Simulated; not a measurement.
System: interstitial Ag in wurtzite AlN (charge state +1). The step: Ag moves alone to another site; the atom moves 1.58 Å along (0.51, 0.51, 0.00) of the unit cell; the moving atom starts with neighbours Al at 2.26, 2 Al at 2.49, 2 Al at 2.61; N at 2.06, 2 N at 2.32, 2 N at 2.59 Å and ends with Al at 2.26, 2 Al at 2.49, 2 Al at 2.61; N at 2.06, 2 N at 2.32, 2 N at 2.59 Å. DFT values are from the program (plane-wave PAW, 420 eV unless said) in a cell of 72 host sites, spin-restricted, static, with no finite-size correction. The charge state is imposed; whether it is stable for some Fermi level was not computed. Sites that were not tried may lie lower. For the PBE band: the saddle point's order was not checked, and it lies on a symmetry element of the cell, where a band can be held.

```
Level                                                                                   Forward barrier (eV)  Cost of the band or of the saddle's single point
--------------------------------------------------------------------------------------  --------------------  ------------------------------------------------
CHGNet universal potential (has no charge state), its own band                                          0.08                                                 -
PBE, a 2×2×2 k-point mesh shifted by half a step along c, band relaxed                                  0.27                    around 24 core-minutes (rough)
r2SCAN at 500 eV, a 2×2×2 k-point mesh shifted by half a step along c, same geometries                  0.31                   around 2.4 core-minutes (rough)
```

The program is an electronic-structure code.
